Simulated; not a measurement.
Structure of amorphous C110H4 on bcc W (110) (periodic cell): The frame is taken from a snapshot of dynamics held at 1800 K (mean kinetic temperature of the stretch 1842 K), run with the CHGNet potential and a short-range wall. The film was packed at a set density and make-up, and crystal atoms are held in the hot stages. The stretch lasted under a few ps.

```xyz
162
Lattice="9.5529 0.0000 0.0000 0.0000 9.0065 0.0000 0.0000 0.0000 19.7248" Properties=species:S:1:pos:R:3 pbc="T T T"
W      9.5040     0.1536     0.3774
W      1.0886     2.5566    19.1212
W      9.3078     4.8148     0.1584
W      1.6371     6.8689     0.1035
W      3.0284     8.8628    19.6320
W      4.5948     1.9475     0.5553
W      3.2464     4.5481     0.2154
W      4.6814     6.8379     0.2401
W      6.4582     8.9238     0.3212
W      8.0755     2.2872     0.1515
W      6.4170     4.1783     0.3099
W      7.8403     6.8734     0.3556
W      1.5921     0.0000     2.5516
W      0.0000     2.2516     2.5516
W      1.5921     4.5033     2.5516
W      0.0000     6.7549     2.5516
W      4.7764     0.0000     2.5516
W      3.1843     2.2516     2.5516
W      4.7764     4.5033     2.5516
W      3.1843     6.7549     2.5516
W      7.9607     0.0000     2.5516
W      6.3686     2.2516     2.5516
W      7.9607     4.5033     2.5516
W      6.3686     6.7549     2.5516
W      0.0000     0.0000     4.8033
W      1.5921     2.2516     4.8033
W      0.0000     4.5033     4.8033
W      1.5921     6.7549     4.8033
W      3.1843     0.0000     4.8033
W      4.7764     2.2516     4.8033
W      3.1843     4.5033     4.8033
W      4.7764     6.7549     4.8033
W      6.3686     0.0000     4.8033
W      7.9607     2.2516     4.8033
W      6.3686     4.5033     4.8033
W      7.9607     6.7549     4.8033
W      1.7434     8.9674     7.1868
W      9.5066     2.1170     7.0132
W      1.2449     4.3670     7.2347
W      9.2102     6.5787     7.2196
W      4.8184     8.8552     6.8950
W      3.1497     2.2964     6.8818
W      4.8357     4.3411     6.9372
W      3.2577     6.5291     7.2819
W      8.1793     8.8418     7.4078
W      6.2943     1.9066     6.9986
W      7.6677     4.4076     7.1322
W      6.3597     6.6539     6.9233
C      0.5813     7.7564    14.5210
C      9.1699     2.1060     9.1814
C      4.7707     5.5989    17.2972
C      6.2101     0.9301    18.2690
C      4.7277     3.6547    10.7598
C      1.5627     0.3782    18.1755
C      1.8956     2.2147    12.2821
C      7.5656     3.8858    14.9312
C      4.5151     6.4173     8.8427
C      4.4451     1.8086    16.0316
C      1.0771     0.0291    14.9005
C      4.1424     3.0318    16.5750
C      2.1415     5.7139    12.3140
C      1.2465     7.9269    12.2348
C      1.7512     4.4700    10.3827
C      7.4745     2.4052    15.1276
C      0.1214     8.7272    12.0672
C      5.9937     3.8470     8.5119
C      6.9658     6.2854    17.6573
C      0.5894     2.6622    14.2143
C      0.5794     5.3125    10.2445
C      0.7430     2.2339    12.9147
C      5.9563     0.1270    12.9049
C      4.5123     5.5706    15.8942
C      7.3559     5.9733    10.8660
C      1.5710     5.2362    17.4432
C      5.6860     8.5531     9.5180
C      0.9431     2.9666    17.0784
C      7.7651     6.7579     8.7438
C      7.3584     8.6258    13.0383
C      7.7895     7.6936    14.3082
C      0.2836     0.8431     8.8940
C      7.8078     5.4575     9.4823
C      0.6502     5.2237    14.3436
C      0.7781     1.4192    15.0931
C      1.0705     4.0031    14.9314
C      4.6253     6.0528    10.1422
C      4.8556     3.7200     9.3385
C      1.6947     7.7087     9.4728
C      8.8441     6.9637    14.0541
C      8.4891     8.2982    18.6525
C      7.7272     5.5774    18.6288
C      4.7064     0.2627    17.9152
C      3.8757     3.2797    17.9359
C      1.3752     7.0590     8.2081
C      7.4906     3.4375    17.1854
C      0.9410     6.8423    17.6693
C      2.4392     4.3657     9.0411
C      2.9322     3.2844    12.0384
C      1.5958     0.1890     9.3614
C      5.8241     1.2046    14.0084
C      9.0557     4.8213     9.3454
C      4.5781     1.6049     8.0952
C      9.4876     1.1170    12.8654
C      0.9797     6.5847    12.1641
C      1.4550     6.4069    14.8052
C      1.4645     4.9075    18.7247
C      6.9377     6.7809    14.9531
C      8.4756     8.0929    12.1002
C      3.3442     7.3346    12.1433
C      4.1514     2.7341    11.5161
C      7.3669     5.9692    16.1480
C      4.4204     4.0113    15.5703
C      5.0770     0.3885    11.8198
C      7.8580     4.6949    13.8348
C      7.1700     1.5781    14.1030
C      8.9114     5.5566    14.1001
C      3.4095     0.9236     8.2926
C      7.7905     3.9952    18.4945
C      8.0347     0.9157    13.3664
C      7.2521     0.9786    17.3621
C      5.6782     6.7167    17.8360
C      3.2333     2.4427    18.7085
C      6.2323     1.9718    19.2691
C      7.1966     2.9954     8.6014
C      6.6163     0.6446     9.2817
C      2.3963     8.6241    12.2830
C      2.3550     4.4628    11.7232
C      4.9781     7.9676    18.3290
C      7.4607     1.7294     9.1822
C      5.0158     3.4192    14.4472
C      6.4047     5.2898    11.6432
C      4.1652     7.2581    10.9694
C      4.8721     1.8817    14.6899
C      3.4579     6.0590    13.0270
C      0.0447     6.1934    11.2826
C      2.6424     1.0228    12.3725
C      4.9435     5.0558    11.2891
C      4.6135     0.2953    16.4403
C      4.3382     8.1889    15.8130
C      1.3197     4.1193    16.4243
C      0.5716     1.7628    16.5254
C      4.5759     4.6015    18.3075
C      5.3250     7.6037     8.5467
C      1.9331     8.0581    17.6630
C      4.0547     1.3088    11.8225
C      0.3681     0.9691    17.6534
C      9.2344     7.2648    18.1560
C      8.3421     6.8668    11.2914
C      4.9741     8.4366    10.7172
C      3.4761     3.8144     8.6055
C      6.7460     4.6044    12.8498
C      2.8584     6.4436    14.5688
C      9.4418     3.7912     8.5221
C      4.3947     5.0410    12.6609
C      5.3620     4.2260    13.3809
C      7.4019     2.2035    16.5181
C      7.4723     4.4427    16.1384
C      3.9926     6.8951    15.3404
C      8.4836     0.5453    17.9892
H      2.3469     7.0244     9.9811
H      2.0045     0.8836    10.1276
H      5.9842     7.0222    15.1594
H      2.0015     8.8399    15.4614
```

The numbers are results of PBE, scalar-relativistic without spin-orbit coupling (plane waves to 420 eV, PAW), not measurements. Sampling: a 2×2×1 Γ-centred mesh; Fermi-Dirac width 0.1 eV; no spin polarisation.

Problem. What static pressure (without the ions' kinetic part) does the frame have on this sampling and cutoff?

Solution. 7.82 GPa

Problem. Which atoms bear the largest forces, and how large is the r.m.s. force component?

Solution. C96 (8.65 eV/Å along [-0.87, 0.13, 0.48]), C149 (8.58 eV/Å along [0.93, -0.31, -0.21]), C68 (7.80 eV/Å along [0.41, 0.20, 0.89]), C79 (7.67 eV/Å along [-0.99, -0.06, -0.13]), C88 (7.59 eV/Å along [0.98, 0.20, 0.07]), C102 (7.31 eV/Å along [-0.68, -0.66, -0.33]), C55 (7.28 eV/Å along [0.96, 0.18, -0.20]), C85 (6.81 eV/Å along [-0.34, 0.26, 0.90]). The r.m.s. component is 2.17 eV/Å.
